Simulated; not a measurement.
Data:

```yaml
crystal:
  lattice:
    - [4.56094, 0.00000, 0.00000]
    - [0.00000, 4.56094, 0.00000]
    - [2.28047, -2.28047, 3.20501]
  atoms:
    - { symbol: Ge, position: [0.00000, 0.00000, 0.00000] }
    - { symbol: Mg, position: [0.75000, 0.75000, 0.50000] }
    - { symbol: Mg, position: [0.25000, 0.25000, 0.50000] }
```

No spin polarisation.

Method: PBE (PAW, spin-orbit coupling left out). k-mesh 9×9×9 (Γ-centred); smearing 0.05 eV (Fermi–Dirac).

### Question
Predict the electron mass.

### Answer
0.54 mₑ along k, 0.19 mₑ across (at X).

### Question
Estimate the band gap.

### Answer
0.14 eV.

The cells carry an imposed strain or load. Effective masses come from finite differences of ±0.01 Å⁻¹. Along k means along the line from Γ to the band edge. Stability against distortions was not tested. The cell was made from Mg2Ge in the anti-fluorite structure (space group Fm-3m, No. 225) by this change: biaxial strain +0.45 %, plane normal [001], relaxed out of plane. The zero or small gap of Mg2Ge can change with the level of theory.
